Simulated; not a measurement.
PbZrO₃ (Pm-3m, No. 221, 5 atoms in the cell; start mp-1068577; cubic high-temperature phase), treated with dielectric-dependent PBEsol hybrid (PAW).

Run with plane-wave cutoff 460 eV, 6×6×6 k mesh, Fermi–Dirac smearing 0.01 eV, exact-exchange fraction 0.144 as found, scalar-relativistic PAW data made under PBE.

Cell (relaxed with PBEsol):

```
PbZrO3
1.0
    4.14120     0.00000     0.00000
    0.00000     4.14120     0.00000
    0.00000     0.00000     4.14120
Zr Pb O
1 1 3
Direct
  0.00000   0.00000   0.00000
  0.50000   0.50000   0.50000
  0.50000   0.00000   0.00000
  0.00000   0.50000   0.00000
  0.00000   0.00000   0.50000
```

Problem. What does this level give for the band gap and direct gap at Γ?

Solution. 
- band gap: 3.32 eV (on the SCF k mesh)
- direct gap at Γ: 5.46 eV

Note: held by symmetry at 0 K, a high-temperature phase can be a saddle point; cell and atoms aren't relaxed at this level (pressure -1.8 GPa).

Spin–orbit coupling is not included; with these elements it can move the gap by several tenths of an eV or more.

Static lattice: no zero-point or thermal effects.

Computing time: about 3 core-minutes (a rough figure).

A start named mp-… is a Materials Project structure, which need not be a measured phase.
